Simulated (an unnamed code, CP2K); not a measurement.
A CP2K input for a self-consistent single point of the (001) slab of AlCo (cut from a parent of space group no. 221; 6 atoms in the cell) (DFT PBE, GPW, DZVP-MOLOPT-SR-GTH basis, GTH-PBE potentials (GTH_POTENTIALS)):

```
&GLOBAL
  PROJECT scf
  RUN_TYPE ENERGY_FORCE
  PRINT_LEVEL MEDIUM
&END GLOBAL
&FORCE_EVAL
  METHOD Quickstep
  STRESS_TENSOR ANALYTICAL
  &DFT
    BASIS_SET_FILE_NAME BASIS_MOLOPT
    POTENTIAL_FILE_NAME GTH_POTENTIALS
    &QS
      METHOD GPW
      EPS_DEFAULT 1E-10
    &END QS
    &MGRID
      CUTOFF 600
      REL_CUTOFF 60
      NGRIDS 5
    &END MGRID
    &SCF
      SCF_GUESS ATOMIC
      EPS_SCF 1E-7
      MAX_SCF 100
      ADDED_MOS 11
      &DIAGONALIZATION
        ALGORITHM STANDARD
      &END DIAGONALIZATION
      &MIXING
        METHOD BROYDEN_MIXING
        ALPHA 0.2
        NBUFFER 10
        BETA 1
      &END MIXING
      &SMEAR ON
        METHOD GAUSSIAN
        SIGMA [eV] 0.136
      &END SMEAR
    &END SCF
    &KPOINTS
      SCHEME MONKHORST-PACK 12 12 1
      GAMMA_CENTERED T
    &END KPOINTS
    &XC
      &XC_FUNCTIONAL PBE
      &END XC_FUNCTIONAL
    &END XC
    &PRINT
      &MO
        EIGENVALUES T
        OCCUPATION_NUMBERS T
        NDIGITS 8
        FILENAME mo
        &EACH
          QS_SCF 0
        &END EACH
        ADD_LAST NUMERIC
      &END MO
      &MULLIKEN ON
      &END MULLIKEN
    &END PRINT
  &END DFT
  &SUBSYS
    &CELL
      ABC 2.71935600 2.71935600 23.04850000
      ALPHA_BETA_GAMMA 90.00000000 90.00000000 90.00000000
      PERIODIC XYZ
    &END CELL
    &COORD
      SCALED
      Al       0.00000000     0.00000000     0.40825700
      Al       0.00000000     0.00000000     0.53058100
      Al       0.00000000     0.00000000     0.65290600
      Co       0.50000000     0.50000000     0.34709400
      Co       0.50000000     0.50000000     0.46941900
      Co       0.50000000     0.50000000     0.59174300
    &END COORD
    &KIND Al
      BASIS_SET DZVP-MOLOPT-SR-GTH-q3
      POTENTIAL GTH-PBE-q3
    &END KIND
    &KIND Co
      BASIS_SET DZVP-MOLOPT-SR-GTH-q17
      POTENTIAL GTH-PBE-q17
    &END KIND
  &END SUBSYS
  &PRINT
    &FORCES ON
    &END FORCES
    &STRESS_TENSOR ON
    &END STRESS_TENSOR
  &END PRINT
&END FORCE_EVAL
```

**Question.** Write the same calculation as an input for the unnamed code.

**Answer.** This is the input that was run; spellings and numerical settings could be chosen otherwise.

Unnamed-code input:
```yaml
# AlCo
crystal:
  lattice:
    - [2.71935600, 0.00000000, 0.00000000]
    - [0.00000000, 2.71935600, 0.00000000]
    - [0.00000000, 0.00000000, 23.04850000]
  atoms:
    - { symbol: Al, position: [0.00000000, 0.00000000, 0.40825700] }
    - { symbol: Al, position: [0.00000000, 0.00000000, 0.53058100] }
    - { symbol: Al, position: [0.00000000, 0.00000000, 0.65290600] }
    - { symbol: Co, position: [0.50000000, 0.50000000, 0.34709400] }
    - { symbol: Co, position: [0.50000000, 0.50000000, 0.46941900] }
    - { symbol: Co, position: [0.50000000, 0.50000000, 0.59174300] }
kpoints:
  mp_grid: { grid: [12, 12, 1] }
hamiltonian:
  xc: pbe
  pseudopotentials: { kind: paw }
scf:
  occupations: { method: gaussian, width: 0.136 }
output:
  forces: true
  eigenvalues: true
  stress: true
```

Basis settings and potentials, where a program has them, do not carry over. This input uses DFT, PBE, plane waves, default PAW files.

The starting cell comes from a database of computed structures (which also holds hypothetical and non-ambient phases and stackings), without a prior relaxation at this level. The slab is cut from that crystal, and its faces are unrelaxed. Its lattice was rescaled in the plane by a random factor within 2.5 % of one. For this run, on top of that: lattice scaled in the plane by 0.98.
